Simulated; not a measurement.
Al2Pt with two functionals, 2 layers

Start from Al₂Pt (space group Fm-3m, No. 225; a = 5.946 Å). Axes: x, y, z lie along the cube axes.

(Cell as relaxed with PBE.)

Levels (PAW): PBE (420 eV, no spin-orbit coupling); PBEsol (420 eV, no spin-orbit coupling).

Each level relaxes its own structure.

```
base                      PBE    PBEsol
-------------------  --------  --------
volume per atom      17.52 Å³  17.08 Å³
lattice parameter a   5.946 Å   5.896 Å
band gap                 zero      zero
```

Modification: a free-standing slab of 2 layers (6 atoms, 3 a layer) is cut normal to [111], with 15 Å of vacuum and the in-plane cell held at bulk.

| quantity | PBE | PBEsol |
|---|---|---|
| excess energy per area of both faces (slab less bulk energy over the cell's area: twice a surface energy) (uncertain by up to 0.06 J/m²) | 2.3 J/m² | 2.7 J/m² |
| band gap | zero | zero |
| shortest interatomic distance | 2.505 Å | 2.486 Å |

PBE's excess energy per area of both faces lies 0.34 J/m² below PBEsol's; PBE's shortest interatomic distance lies 0.019 Å above PBEsol's (0.8 %); the two agree on the band gap. Neither level is exact; PBEsol is the comparison here, not a measurement.

Slab and bulk use different k-meshes, which limits the precision of the excess energy. Stability against distortions was not tested. The final runs are not spin-polarised.
